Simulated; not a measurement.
Consider MgO in the rock salt structure (space group Fm-3m, No. 225; a = 4.2044 Å).

All numbers come from r2SCAN/PAW, no SOC.

For the base:

```
Quantity                          Result
-----------------------------  ---------
Valley order                   Γ 5.68 eV
Shortest interatomic distance    2.102 Å
```

One thing is altered: a hydrostatic pressure of 75 GPa.

How does this affect the valley order and shortest interatomic distance?

The valley order (the lowest conduction-band minima on the path, energy above the VBM, named in the base's zone) goes from Γ 5.68 eV to Γ 8.83 eV; X along ⟨100⟩ 10.27 eV; the shortest interatomic distance decreases by 0.176 Å (2.102 Å → 1.926 Å).

Only the lowest minima are listed, so X's absence from the base's list doesn't show that pressure creates this valley: it may lie too high there to be listed. Load acts through the strain it causes; cell and atoms are relaxed under it. Stability against distortions was not tested. Competing high-pressure phases were not computed.
